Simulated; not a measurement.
The reference is Gd in the hcp (Mg type) structure (space group P6_3/mmc, No. 194; a = 3.6554 Å, c = 5.8485 Å; ferromagnetic; relaxed with 0.1 eV smearing). Axes: x lies along a and z along c of the hexagonal cell.

The values are results of plane-wave PAW DFT at the PBE level (unnamed code 420 eV), without spin-orbit coupling, not measurements.

Strains are applied to the cell and any free atomic positions relax.

One change was made to it. Results:

| quantity | base | after |
|---|---|---|
| pressure (mean of the normal stresses, compression positive) | 0.0 GPa | -0.3 GPa |
| shortest interatomic distance | 3.606 Å | 3.611 Å |
| band gap | zero | zero |

**Question.** Which change produced these results?
A) uniaxial strain ε_xx = −4.58 %
B) uniaxial strain ε_xx = +0.91 %
C) tensor shear ε_yz = +2.39 %
D) uniaxial strain ε_zz = +3.15 %

**Answer.** B, uniaxial strain ε_xx = +0.91 %. For comparison, the shortest interatomic distance in the other runs: uniaxial strain ε_zz = +3.15 % gives 3.655 Å; tensor shear ε_yz = +2.39 % gives 3.529 Å; uniaxial strain ε_xx = −4.58 % gives 3.488 Å.

Other magnetic orders, which the real material may have, were not ruled out. The state of the 4f shell was not checked for lower solutions. Whether these cells are dynamically stable was not tested.
